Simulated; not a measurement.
**PbTiO3 under a change: isotropic strain +1.26 %**

Base system: PbTiO3 in the cubic perovskite structure (space group Pm-3m, No. 221; a = 3.966 Å).

Now apply this change: every lattice vector is stretched by 1.26 %; the atoms relax in the strained cell.

Method: Kohn–Sham DFT with the PBE functional, run with PAW and 420 eV plane waves, no SOC. Γ-centred 8×8×8 mesh, Fermi–Dirac width 0.05 eV.

The volume per atom goes up by 0.48 Å³ to 12.96 Å³ and the space group remains Pm-3m (No. 221). The energy grows by 9.2 meV/atom and the pressure drops by 5.98 GPa (0.01 GPa → -5.97 GPa). The band gap goes up by 0.03 eV to 1.69 eV and the gap character remains indirect, X → Γ. The smallest direct gap grows by 0.04 eV (1.66 eV → 1.70 eV) and the mean gap deformation potential ΔEg/Δln V comes out as +0.9 eV. The width of the top valence band shrinks by 0.13 eV to 1.07 eV.

Final structure:

```yaml
crystal:
  lattice:
    - [4.01642, 0.00000, 0.00000]
    - [0.00000, 4.01642, 0.00000]
    - [0.00000, 0.00000, 4.01642]
  atoms:
    - { symbol: Pb, position: [0.00000, 0.00000, 0.00000] }
    - { symbol: Ti, position: [0.50000, 0.50000, 0.50000] }
    - { symbol: O, position: [0.00000, 0.50000, 0.50000] }
    - { symbol: O, position: [0.50000, 0.50000, 0.00000] }
    - { symbol: O, position: [0.50000, 0.00000, 0.50000] }
```

Spin-orbit coupling, missing from the scalar runs, can matter with Pb. No phonon test of stability was made. All final runs are without spin polarisation. Many cubic perovskites are stable only at high temperature; tilts and polar distortions were not tested. This is not the structure that PbTiO3 has at room temperature and ambient pressure.
